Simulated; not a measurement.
**Pressure series in Ni3Ge**

Consider Ni$_{3}$Ge in the Cu3Au type structure (space group Pm-3m, No. 221; a = 3.578 Å; non-magnetic; a cell from a computed database, its experimental status unchecked).

Cell and atoms are relaxed at each pressure.

Levels (PAW, earlier PAW set): PBE (420 eV, no spin-orbit coupling); r2SCAN (500 eV, no SOC).

The base cell above is that of PBE; each level relaxes its own structures.

```csv
case,"lattice parameter a, PBE","lattice parameter a, r2SCAN"
pressure −2 GPa,3.591 Å,3.545 Å
pressure −1 GPa,3.585 Å,3.540 Å
pressure 0.9 GPa,3.573 Å,3.529 Å
pressure 2.1 GPa,3.566 Å,3.523 Å
pressure 4.5 GPa,3.552 Å,3.511 Å
pressure 9 GPa,3.528 Å,3.490 Å
pressure 15 GPa,3.499 Å,3.464 Å
pressure 22.5 GPa,3.468 Å,3.435 Å
pressure 30 GPa,3.440 Å,3.410 Å
```

PBE lies above r2SCAN in every row, by 0.030 Å to 0.046 Å. They put the cases in the same order.

The magnetic state is the one reached from the starting moments; the real material's order can differ, and small cells can't hold many antiferromagnetic ones. Load acts through the strain it causes; cell and atoms are relaxed under it. Whether these cells are dynamically stable was not tested. No other phases were tried under pressure. Starting moments died away, wholly or in part, for the base, pressure 0.9 GPa, pressure 2.1 GPa and pressure 4.5 GPa and more; another magnetic solution may exist. Spin-polarised in the final run: r2SCAN pressure 0.9 GPa, r2SCAN base, r2SCAN pressure 2.1 GPa, r2SCAN pressure 4.5 GPa, r2SCAN pressure 9 GPa and r2SCAN pressure 15 GPa and more; the other runs are not.
